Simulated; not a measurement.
We consider antifluorite Na2S, described by G0W0@PBE0 (hard PAW, contour deformation, complete-basis limit).

Numerical settings: largest k mesh 6×6×6 (not extrapolated in the mesh).

The cell has the measured lattice: a = 6.5258 Å, b = 6.5258 Å, c = 6.5258 Å, α = 90.00°, β = 90.00°, γ = 90.00°.

**Question.** Give the computed band gap.

**Answer.** 
* **band gap**: 5.11 eV (direct)

Note: GW on a hybrid start was not checked against another program; cell and atoms aren't relaxed at this level; the gap holds a correction of +0.22 eV to the complete basis.

The computed numbers hold no vibrational or temperature effects.

Cost on a shared machine: roughly 4 core-hours.
